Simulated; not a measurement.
The parent structure is Ag$_{3}$SI in the anti-perovskite structure (space group Pm-3m, No. 221; a = 4.869 Å). Axes: x, y, z lie along the cube axes.

The change: the cell is stretched by 6.00 % along z with no lateral relaxation, atoms relaxed at fixed cell.

Levels (PAW): PBEsol (420 eV, no spin-orbit coupling); PBEsol+SOC (420 eV, with spin-orbit coupling).

The geometry is relaxed with PBEsol.

| Property | Result |
|---|---|
| PBEsol lowest conduction level above the VBM at special points | Γ 0.53 eV; M 0.73 eV; R 1.03 eV; X 2.44 eV |
| PBEsol smallest direct gap | 0.87 eV |
| PBEsol width of the top valence band | 1.60 eV |

Problem. Predict the lowest conduction level above the VBM at special points, smallest direct gap and width of the top valence band from PBEsol+SOC.

Solution. The lowest conduction level above the VBM at special points goes from Γ 0.53 eV; M 0.73 eV; R 1.03 eV; X 2.44 eV to Γ 0.39 eV; M 0.58 eV; R 0.88 eV; X 2.29 eV; the smallest direct gap decreases by 0.19 eV (0.87 eV → 0.68 eV); the width of the top valence band decreases by 0.12 eV to 1.48 eV.

Single points use the geometry relaxed with PBEsol. The spin-orbit shifts are approximate. Spin-orbit coupling, missing from the scalar runs, can matter with I. The cells carry an imposed strain or load. Whether these cells are dynamically stable was not tested. Labels are those of the standard path for the cell's own space group.
